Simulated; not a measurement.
This concerns the energy of the reaction as written. Reaction: 3 cell B → cell A. A negative value means that the right-hand side lies lower.

Cell A: a sheet of composition Cu3, 3 atoms, hexagonal cell of 4.74 Å (19.4 Å²), symmetry P6/mmm, 0.0 Å thick under 16 Å of vacuum, in-plane vectors relaxed; planes from bottom to top: Cu3, all atoms in one plane; a model cell; spin state with PBE: run without spin, k-point mesh 18×18×1.
```
CELL_PARAMETERS angstrom
      4.73727     0.00000     0.00000
     -2.36863     4.10259     0.00000
      0.00000     0.00000    16.00000
ATOMIC_POSITIONS crystal
  Cu 0.50000 0.00000 0.50000
  Cu 0.00000 0.50000 0.50000
  Cu 0.50000 0.50000 0.50000
```

Cell B: a sheet of composition Cu laid out as a (111) plane of Cu (fcc, Fm-3m), 1 atom, hexagonal cell of 2.57 Å (5.7 Å²), symmetry P6/mmm, 0.0 Å thick under 16 Å of vacuum, in-plane vectors held at the crystal's; planes from bottom to top: Cu; all atoms within 0.5 Å of the crystal's sites, so no reconstruction; a model cell; spin state with PBE: run without spin, k-point mesh 22×22×1.
```
Cu
1.0
    2.56669     0.00000     0.00000
   -1.28335     2.22282     0.00000
    0.00000     0.00000    16.00000
Cu
1
Direct
  0.00000   0.00000   0.50000
```

Plane-wave PAW calculations with the program, its default PAW set, cutoff 420 eV, 500 eV for r2SCAN. The structures are at rest with PBE, within the held lattices; other levels are single points on them. Neutral cells; Fermi-Dirac smearing of at most 0.10 eV in the solids, energies taken to zero width. The lattices are those relaxed with PBE or held as stated, so at other levels the solids can be strained, which adds to the spread. A dispersion term (D3(BJ), or D4 for r2SCAN) was computed beside these levels and is taken off wherever the name lacks it. Nuclei at rest; no vibrational terms. The cells' k-point meshes differ in density, so the last digit is unsettled. Cell A has symmetry P6/mmm and got no random move, so less symmetric positions, which may lie lower, weren't tried. Cell B has symmetry P6/mmm and got no random move, so less symmetric positions, which may lie lower, weren't tried.

Task: What is the computed value (PBE)?

Result: 1.14 eV, for 3 cell B → cell A.

Task: How does the value move with the functional?

Result: 
| Level | value (eV) | less PBE |
|---|---|---|
| r2SCAN | 1.17 | 0.03 |

The levels span only 0.03 eV, too little to tell them apart.
